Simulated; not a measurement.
Worked example: self-consistent single point of KTaO3 (P1, 5 atoms in the cell) in the unnamed code.

Method of the run: PBEsol, PAW files made with PBE (plane waves; the unnamed code).

The change in words: atoms moved at random. Reference geometry:
```yaml
crystal:
  lattice:
    - [3.99488, 0.00000, 0.00000]
    - [0.00000, 3.99488, 0.00000]
    - [0.00000, 0.00000, 3.99488]
  atoms:
    - { symbol: K, position: [0.50000, 0.50000, 0.50000] }
    - { symbol: Ta, position: [0.00000, 0.00000, 0.00000] }
    - { symbol: O, position: [0.00000, 0.50000, 0.00000] }
    - { symbol: O, position: [0.50000, 0.00000, 0.00000] }
    - { symbol: O, position: [0.00000, 0.00000, 0.50000] }
```

Reference input (self-consistent single point, DFT, PBEsol, plane waves, PAW files made with PBE): basis.ecutwfc = 420 eV; kpoints.mp_grid.grid = 6 6 6; hamiltonian.xc = pbesol; hamiltonian.pseudopotentials = {kind: paw} (the program's default PAW files); scf.occupations.method = fixed. This run's input differs from it in these lines:

Unnamed-code input:
```diff
@@ -7,7 +7,7 @@
   atoms:
-    - { symbol: K, position: [0.500000, 0.500000, 0.500000] }
-    - { symbol: Ta, position: [0.000000, 0.000000, 0.000000] }
-    - { symbol: O, position: [0.000000, 0.500000, 0.000000] }
-    - { symbol: O, position: [0.500000, 0.000000, 0.000000] }
-    - { symbol: O, position: [0.000000, 0.000000, 0.500000] }
+    - { symbol: K, position: [0.514484, 0.521612, 0.488513] }
+    - { symbol: Ta, position: [-0.015831, 0.013323, -0.010676] }
+    - { symbol: O, position: [0.007028, 0.465909, -0.001398] }
+    - { symbol: O, position: [0.502951, 0.000627, 0.013673] }
+    - { symbol: O, position: [-0.008631, -0.001471, 0.509888] }
 basis:
```

Log, with long lists cut:

```
SCF iter   1: F=—  HF=-13012.287222 eV  |F-HF|=—  |Δ(HF+E_count)|=         —  Δρ=5.63e-2  dr2=1.71e0  ethr=3.10e-3  ⟨swp⟩=4.5  Hψ=11946  notcnv=0  defer=284
all-band conjugate gradients solve this SCF's bands
preconditioner: auto → Resta (q_TF=auto, 2.524 Å⁻¹)
SCF iter   2: F=—  HF=-13011.931256 eV  |F-HF|=—  |Δ(HF+E_count)|=   3.56e-1  Δρ=2.91e-2  dr2=4.87e-1  ethr=3.10e-3  ⟨swp⟩=2.0  Hψ=4547  notcnv=0  defer=301
   [... lines left out ...]
SCF iter   6: F=—  HF=-13011.824664 eV  |F-HF|=—  |Δ(HF+E_count)|=   5.20e-5  Δρ=4.52e-4  dr2=9.80e-5  ethr=1.49e-6  ⟨swp⟩=2.0  Hψ=3466  notcnv=0  defer=241
SCF iter   7: F=—  HF=-13011.824380 eV  |F-HF|=—  |Δ(HF+E_count)|=   2.84e-4  Δρ=1.08e-4  dr2=5.85e-6  ethr=2.45e-7  ⟨swp⟩=2.1  Hψ=3881  notcnv=0  defer=214
SCF iter   8: F=—  HF=-13011.824379 eV  |F-HF|=—  |Δ(HF+E_count)|=   1.92e-7  Δρ=1.87e-5  dr2=1.53e-7  ethr=1.46e-8  ⟨swp⟩=2.0  Hψ=4145  notcnv=0  defer=215
SCF iter   9: F=-13011.824380 eV  HF=-13011.824380 eV  |F-HF|=6.82e-9  |Δ(HF+E_count)|=   7.26e-8  Δρ=3.60e-6  dr2=7.54e-9  ethr=2.50e-10  ⟨swp⟩=10.8  Hψ=14153  notcnv=0
SCF 1 converged in 9 iterations: F = -13011.824380 eV  dr2 = 7.54e-9
Free energy (F): -13011.824380 eV
Internal energy: -13011.824380 eV  (E = F + TS)
E sigma→0 (E₀):  -13011.824380 eV
Fermi energy:    8.544662 eV
--- Forces (eV/Å), atoms counted from 1 ---
  atom   1  K     -0.35257854    -0.29743037     0.12610341
  atom   2  Ta     0.39347188    -1.16594773     0.19756195
  atom   3  O      0.04175942     2.59923037     0.19290085
  atom   4  O     -0.31011174    -0.57265059    -0.07606268
  atom   5  O      0.22747690    -0.56319236    -0.44049930
--- Stress (GPa, compression-positive) ---
        0.814269       0.620742      -0.016840
        0.620742       9.668908       0.205229
       -0.016840       0.205229       1.700380
  P = ⅓ Tr σ = 4.0612 GPa (40.612 kbar)
  The stress holds the Pulay correction. Without it, at fixed plane waves, as pw.x and ABINIT print it: P = 3.7107 GPa
```

The run converged in 9 iterations. Against the reference run the free energy goes up by 40.6 meV/atom, the pressure goes from -1.61 to 4.06 GPa, the largest force goes from 0.000 to 2.607 eV/Å and the gap on the mesh goes from 2.128 to 2.545 eV.

The starting cell comes from a database of computed structures (which also holds hypothetical and non-ambient phases and stackings), without a prior relaxation at this level. For this run, on top of that: atoms moved at random. Spin-orbit coupling is off. The pressure of about 4 GPa comes from the displaced atoms, not from a compressed cell: with the atoms on their ideal sites the same cell is at -1.61 GPa, so slightly stretched at this level. Forces in this geometry exceed 1 eV/Å. The unnamed code's pressure includes its estimate of the finite-basis (Pulay) stress.
